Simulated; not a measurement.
Take PbSe in the rock salt structure (space group Fm-3m, No. 225; a = 6.218 Å) as the base. Axes: x, y, z lie along the cube axes.

Structures relaxed with Kohn–Sham DFT with the PBE functional, run with PAW and 420 eV plane waves, without spin-orbit coupling, earlier PAW set.

Base:

Simulated powder pattern, Cu Kα1, λ = 1.54056 Å (kinematic, ideal powder, no thermal factors, no anomalous dispersion; the 10 strongest lines at most, above 2 %, up to 2θ = 90°):

```
2θ (°)  I/Imax (%)    hkl
------  ----------  -----
24.78           36  (111)
28.69          100  (200)
41.02           77  (220)
48.52           19  (311)
50.83           28  (222)
59.41           13  (400)
65.37          8.3  (331)
67.29           37  (420)
74.73           27  (422)
88.98          9.2  (440)
```

Now apply this change: biaxial strain +3.29 %, plane normal [111], relaxed out of plane (Cartesian); in-plane vectors clamped, the third vector and the atoms free.

Problem. Where do the lines fall after the change?

Solution. 
Simulated powder pattern, Cu Kα1, λ = 1.54056 Å (kinematic, ideal powder, no thermal factors, no anomalous dispersion; the 10 strongest lines at most, above 2 %, up to 2θ = 90°):

| 2θ (°) | I/Imax (%) | hkl |
|---|---|---|
| 24.17 | 28 | (1 1 -1) |
| 28.42 | 100 | (200) |
| 39.66 | 41 | (2 0 -2) |
| 41.58 | 36 | (220) |
| 47.84 | 9.8 | (3 1 -1) |
| 49.51 | 27 | (2 2 -2) |
| 58.81 | 13 | (400) |
| 65.22 | 22 | (4 0 -2) |
| 67.95 | 17 | (420) |
| 73.28 | 14 | (4 2 -2) |

The indices refer to the base's conventional cell; one index is shown for lines that coincide. The space group is now R-3m (No. 166).

Whether these cells are dynamically stable was not tested.
